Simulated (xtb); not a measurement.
xtb 6.7.1, GFN2-xTB: Sr(F)(acac)(tmeda) (CC1=CC(C)=[O]->[Sr]2([F])([O]1)<-[N](C)(C)CC[N]->2(C)C), 40 atoms. The geometry is a generated start, not checked to be a minimum at this level.

```yaml
method: GFN2-xTB
"--acc": 1 (default)
"--etemp (K)": 300 (default)
detailed input (--input): "none: ANC optimiser, Lindh (1995) Hessian, microcycle=20, maxdispl=1.0, hlow=0.01 (default)"
basis_functions: 97
valence_electrons: 98
```

The structure is relaxed from this start with --opt LEVEL for the levels crude, sloppy, loose, lax, normal, tight, vtight, extreme, once each. Up to the end of the extreme run atoms move by at most 0.96 Å along an axis.

**Question.** What is the loosest level that ends within 20 meV of the extreme run, and how many cycles does it take?

**Answer.** lax: 21 cycles against 64, ending 3.5 meV above.

```
level    cycles  energy above the extreme run (meV)  gradient norm (eV/Å)
-------  ------  ----------------------------------  --------------------
crude         1                                  51                  0.15
sloppy        1                                  51                  0.15
loose         1                                  51                  0.15
lax          21                                 3.5                  0.12
normal       28                                 1.9                 0.015
tight        44                               0.055                0.0047
vtight       47                               0.034                0.0072
extreme      64                                   —                0.0017
```
